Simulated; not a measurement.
Adsorption energy and surface dipole of OH on the 1x1 (10-10) surface of wurtzite ZnO (cut with top plane O + Zn), one in a 1x1 cell, started at the site 'bridge Zn-Zn (span 3.3 Å) #2', worked from the runs' numbers; total energies count from the potentials' own zero.

Level of theory: PBE (plane waves to 420 eV, PAW).

Slab: 18 atoms, 9.4 Å thick at the start under the adsorbate (thin: gaps and levels are the slab's own); k 6x4x1, smearing 0.01 eV, dipole-corrected; 8 atoms held, the rest relaxed; no symmetry held; spin-polarised, ending with about 0.9 μB a cell, a value that depends on the mesh; orders that need a larger cell were not tried, no spin-orbit, no U, no dispersion correction. The slab shows no gap on its mesh. At the end it is bonded to Zn. In PBE it is, or lies within 0.03 eV of, the lowest of the starts that converged.

```
quantity                                                            value
----------------------------------------------------------  -------------
slab with the adsorbate                                     -31674.740 eV
clean slab, same cell and mesh                              -31092.943 eV
reference, H2O(g) − ½ H2(g)                                   -583.349 eV
area of the cell                                                 17.36 Å²
change of the step from the bottom to the top vacuum level       0.906 eV
```

### Question
What is the adsorption energy against this reference?

### Answer
E(slab + adsorbate) − E(slab) − E(reference) = 1.55 eV, so in this state the adsorbate is less stable than in the reference, at a coverage of 5.76 a nm².

### Question
What dipole does adsorption add to the slab along the outward normal (Helmholtz relation, ε₀ = 0.005526 e/(V·Å))?

### Answer
p = −ε₀·A·ΔV = -0.087 e·Å = -0.42 D; its negative end points to the vacuum, which raises the vacuum level.
